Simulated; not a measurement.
Point defect Si on the Zr site + O vacancy in monoclinic ZrO2

Method: PBE, PAW (plane waves to 420 eV). Cell: 96 sites, 2×2×2; final energies on a 2×2×2 shifted mesh. Sites at the start: the Zr site; O(2,4-fold) 2.17 Å away. Energies of charged states are corrected for periodic images (point charge plus alignment at distant sites). Dielectric constants: PBE linear response of the host. A cell of this size leaves errors of a few tenths of an eV.  Spin–orbit coupling is left out. Each state is the lowest found from its start.

Formation energies E_f are given with the Fermi level at the valence-band maximum. Chemical conditions: O-rich (Δμ(O) = 0.00 eV, Δμ(Zr) = -10.26 eV, Δμ(Si) = -8.35 eV, bounded by alpha cristobalite; only phases computed here count, gases as isolated molecules at 0 K); Zr-rich (Δμ(O) = -5.13 eV, Δμ(Zr) = 0.00 eV, Δμ(Si) = -1.00 eV, bounded by ZrSi2 (Cmcm); only phases computed here count, gases as isolated molecules at 0 K). Reference phases: O: O2 molecule in a box, Si: silicon, Zr: hcp Zr.

| charge | moment (μB) | point group | largest move off a lattice site (Å) | image correction with alignment (eV) | E_f, O-rich (eV) | E_f, Zr-rich (eV) |
|---|---|---|---|---|---|---|
| +2 | not spin-polarised | C1 | 0.81 | -0.32 | 2.03 | -0.19 |
| +1 | 1.0 | C1 | 0.78 | -0.21 | 4.92 | 2.70 |
| 0 | not spin-polarised | C1 | 0.51 | 0.00 | 7.56 | 5.34 |

Point groups are those of the whole cell at tolerances of 0.03 and 0.1 Å ("near" where only the looser one holds); none is given for unsettled states.

Transition levels above the valence-band maximum: ε(+2/+1) = 2.89 eV; ε(+1/0) = 2.64 eV. On the lower envelope of the bound states, inside the gap: (+2/0) at 2.76 eV; the others aren't thermodynamic.

Flagged in the runs: a host whose relaxation on this sampling wasn't shown to rest, a strain field that reaches the edge of the cell.

All states together cost very roughly 6 core-hours.
